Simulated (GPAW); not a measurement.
## Several settings converged on Os (P-3m1, 2 atoms in the cell)

```yaml
crystal:
  lattice:
    - [1.35817, -2.35243, 0.00000]
    - [1.35817, 2.35243, 0.00000]
    - [0.00000, 0.00000, 4.29840]
  atoms:
    - { symbol: Os, position: [0.33333, 0.66667, 0.26163] }
    - { symbol: Os, position: [0.66667, 0.33333, 0.75000] }
```

Base method: PBE, GPAW PAW datasets PBE (gpaw-data 1.0.1) (plane waves; GPAW).

Base settings: mode = pw; ecut = 600 eV; xc = PBE; kpts = 6 6 4; mesh shift (steps) = 0 0 0; occupations.name = fermi-dirac; occupations.width = 0.1 eV; nbands = -6; convergence.density = 1e-05 e/electron; convergence.energy = 1e-05 eV/electron.

The count of work is k-points × plane waves × bands × iterations; it is no time. Core times come from one kind of shared machine, to one figure; runs under 30 s give none.

**Shifted k-point meshes**

In this ladder: kpts_shift = 0.5 0.5 0.5.

Only quantities that move along the ladder and can be compared are tabulated.

| kpts | free energy less the last step's (meV/atom) | pressure (GPa) | largest difference of a force vector from the last step's (eV/Å) | count of work / last | core time / last (rough) |
|---|---|---|---|---|---|
| 2 2 2 | 13.60 | 18.28 | 0.976 | 0.0065 | – |
| 4 4 2 | 94.86 | 17.51 | 0.146 | 0.024 | – |
| 5 5 3 | -21.08 | 14.98 | 0.096 | 0.050 | – |
| 7 7 4 | -9.40 | 14.83 | 0.082 | 0.13 | 0.3 |
| 9 9 5 | 14.08 | 15.55 | 0.031 | 0.23 | 0.4 |
| 15 15 8 | 0.00 | 15.08 | 0.000 | 1.0 | 1 |

Coarsest kpts that holds the pressure within 1 GPa of the last step, with all finer ones: 5 5 3, at 0.050 of the last step's count of work; the step before is off by 2.4 GPa.

Coarsest kpts that holds the forces within 0.02 eV/Å: not settled: the last two steps still differ by 0.031 eV/Å, over half the tolerance, so the ladder does not show it.

Coarsest kpts that holds the free energy within 5 meV/atom: not settled: the last two steps still differ by 14 meV/atom, over half the tolerance, so the ladder does not show it.

**The width of Fermi-Dirac smearing**

In this ladder: kpts = 10 10 7.

Narrow widths need finer meshes than wide ones, so the last steps can hold mesh noise.

Only quantities that move along the ladder and can be compared are tabulated; pressure and forces are left out, as mesh noise rules them at narrow widths.

| occupations.width | free energy less the last step's (meV/atom) | energy extrapolated to zero width less the last step's (meV/atom) |
|---|---|---|
| 1 eV | -1241.70 | 90.62 |
| 0.5 eV | -266.53 | 20.80 |
| 0.3 eV | -84.85 | 1.53 |
| 0.1 eV | 0.00 | 0.00 |

Widest occupations.width that holds the energy extrapolated to zero width within 2 meV/atom: not settled: the last two steps still differ by 1.5 meV/atom, over half the tolerance, so the ladder does not show it.

Widest occupations.width that holds the free energy within 5 meV/atom: not settled: the last two steps still differ by 85 meV/atom, over half the tolerance, so the ladder does not show it.

The extrapolation to zero width removes most of the smearing's effect on the energy.

**The setting conv density**

Moved along: convergence.energy, convergence.eigenstates.

The mesh stays at the base's, so the ladder's end is converged at best in this setting alone.

Only quantities that move along the ladder and can be compared are tabulated.

```csv
convergence.density,pressure (GPa),largest difference of a force vector from the last step's (eV/Å)
0.01 e/electron,12.78,0.355
0.001 e/electron,16.02,0.009
0.0001 e/electron,16.05,0.001
1e-05 e/electron,16.04,0.000
1e-06 e/electron,16.05,0.000
1e-07 e/electron,16.05,0.000
```

Coarsest convergence.density that holds the forces within 0.02 eV/Å of the last step, with all finer ones: 0.001 e/electron; the step before is off by 0.35 eV/Å.

Coarsest convergence.density that holds the pressure within 0.5 GPa of the last step, with all finer ones: 0.001 e/electron; the step before is off by 3.3 GPa.

On the base run: the starting cell has typed, rounded lattice constants, without a prior relaxation at this level. Its lattice was rescaled by up to half a per cent. One atom was moved a little off its site on purpose. Spin polarisation is off. In the base run, with a pressure of about 16 GPa the cell is away from its equilibrium volume at this level. Without a gap this mesh is coarse (it stands for a supercell whose shortest vector is 16 Å).

Left out of this page: 2 runs of the series outside the window shown, repeating another row's setting, or not comparable.
